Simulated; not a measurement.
Starting structure for a constructed model of the (111) surface of fcc Pt, a pseudomorphic layer of W in the other hollow (bottom of the slab: a bare face, its two planes held).

```yaml
crystal:
  lattice:
    - [2.80721, 0.00000, 0.00000]
    - [-1.40361, 2.43112, 0.00000]
    - [0.00000, 0.00000, 30.50000]
  atoms:
    - { symbol: Pt, position: [0.33333, 0.66667, 0.26880] }
    - { symbol: Pt, position: [0.66667, 0.33333, 0.34395] }
    - { symbol: Pt, position: [0.00000, 0.00000, 0.41910] }
    - { symbol: Pt, position: [0.33333, 0.66667, 0.49425] }
    - { symbol: Pt, position: [0.66667, 0.33333, 0.56940] }
    - { symbol: Pt, position: [0.00000, 0.00000, 0.64455] }
    - { symbol: W, position: [0.66667, 0.33333, 0.73120] }
```

All values below come from PBE (plane waves to 420 eV, PAW).

Slab: 7 atoms, 14.1 Å thick at the start; k 15x15x1, smearing 0.1 eV, dipole-corrected; 2 atoms held, the rest relaxed; start symmetry kept, larger cells not searched; no spin, no spin-orbit, no U. Held atoms (counted from 1): 1, 2.

Question: Which atoms move most when this structure relaxes, how far, and what energy is gained?

Answer: the energy falls by 0.67 eV. In PBE it lies 0.04 eV a 1x1 cell over the lowest computed structure of the same composition (a pseudomorphic layer of W in the host's stacking). Moves over a fifth of the largest (Å, atoms counted from 1):

```
atom    Δx    Δy     Δz
----  ----  ----  -----
W7    0.00  0.00  -0.38
Pt6   0.00  0.00   0.11
```

Path of the relaxation:

| step | E − E_final (eV) | largest force component (eV/Å) |
|---|---|---|
| 1 | 0.671 | 2.107 |
| 2 | 0.074 | 0.999 |
| 3 | 0.050 | 1.086 |
| 4 | 0.001 | 0.117 |
| 5 | 0.000 | 0.004 |
| 6 | 0.000 | 0.004 |
